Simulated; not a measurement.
**What biaxial strain +2.50 %, plane normal [001], relaxed out of plane does to Pt**

Base system: Pt in the fcc (Cu type) structure (space group Fm-3m, No. 225; a = 3.972 Å; relaxed with 0.1 eV smearing). Axes: x, y, z lie along the cube axes.

One thing is altered: tensile biaxial strain of 2.50 % in the plane normal to [001], as in epitaxy on a mismatched substrate; the out-of-plane cell vector and the atoms relax.

Computed with Kohn–Sham DFT with the PBE functional, run with PAW and 420 eV plane waves, no spin-orbit coupling. Γ-centred 28×28×28 mesh, Fermi–Dirac width 0.1 eV.

* **Volume per atom**: 15.87 Å³ (base 15.67 Å³)
* **Space group**: I4/mmm (No. 139) (base Fm-3m (No. 225))
* **Shortest interatomic distance**: 2.794 Å (base 2.809 Å)
* **Energy relative to the base (free energy F)**: +11 meV/atom
* **Pressure (mean of the normal stresses, compression positive)**: -2.7 GPa (base 0.0 GPa)
* **Band gap**: zero (base zero)
* **Out-of-plane strain**: -3.61 %
* **Ratio −ε⊥/ε∥**: 1.45

Final structure (turned so that z lies along the plane normal):

```xyz
1
Lattice="2.8789 0.0000 0.0000 0.0000 2.8789 0.0000 1.4394 -1.4394 1.9143" Properties=species:S:1:pos:R:3 pbc="T T T"
Pt     0.0000     0.0000     0.0000
```

Stability against distortions was not tested. All final runs are without spin polarisation.
